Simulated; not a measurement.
**By hand: formation energy of LiF (I4/mmm) from the elements**

We look at the formation energy of LiF (I4/mmm) from the elements. Reaction: Li (bcc) + 1/2 F2 (gas) → LiF (I4/mmm). The sign is products less reactants. The value is per atom of the solid.

LiF (I4/mmm), 4 atoms in the cell, strained: lattice held at the given values. Conventional cell: a = b = 2.7510 Å, c = 4.1185 Å, α = β = γ = 90.00°.

The program with PAW potentials; structures come from PBE relaxations, nuclei static, no net charge. The program runs with its default PAW set. Other levels take these structures. The lattices are those relaxed with PBE or held as stated, so at other levels the solids can be strained, which adds to the spread. A dispersion term (D3(BJ), or D4 for r2SCAN) was computed beside these levels and is taken off wherever the name lacks it.

Total energies of the cells in eV, at zero smearing width. They compare only within one column; the weights balance every element.

```
cell          atoms  weight          PBE    r2SCAN+D4
------------  -----  ------  -----------  -----------
LiF (I4/mmm)      4      +1  -2032.27724  -2036.75107
Li (bcc)          1      −2   -204.68678   -205.14019
F2 (gas)          2      −1  -1611.18697  -1613.70644
```

PBE: (-2032.27724) − 2 × (-204.68678) − (-1611.18697) = -11.717 eV; dividing by 4 atoms gives -2.93 eV/atom.

r2SCAN+D4: (-2036.75107) − 2 × (-205.14019) − (-1613.70644) = -12.764 eV; dividing by 4 atoms gives -3.19 eV/atom.

What follows from the PBE value: A formula unit of LiF has 2 atoms, so it forms with -2.9292 × 2 = -5.858 eV, or -565.2 kJ/mol at 96.485 kJ/mol per eV.
